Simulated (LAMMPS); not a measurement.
Melts of Ni (fcc) with 50 % of Ni sites Al cooled to 300 K at several rates.

All values are model results, not measurements: classical MD, pair style eam/alloy, file NiAlH_jea.eam.alloy, run in LAMMPS.

```
cooling rate (K/s)  energy above the crystal  state                  density  coordination number of Al by Ni       rough cost
------------------  ------------------------  -----  -----------------------  -------------------------------  ---------------
1e+12                          0.014 eV/atom  glass  5.41 g/cm³ (one sample)         6.76 (counted to 3.38 Å)  30 core-minutes
1e+13                          0.019 eV/atom  glass  5.41 g/cm³ (one sample)         6.80 (counted to 3.38 Å)  10 core-minutes
1e+14                          0.020 eV/atom  glass  5.40 g/cm³ (one sample)         6.70 (counted to 3.34 Å)   5 core-minutes
```

The crystal is the starting one, a hypothetical fcc solid solution with Al on random sites, not the stable ordered NiAl (B2), so the energies don't show how far the glass lies above the stable phase. Both glass and crystal were relaxed to 0 K for this energy.

Costs are rough and include melting and analysis.
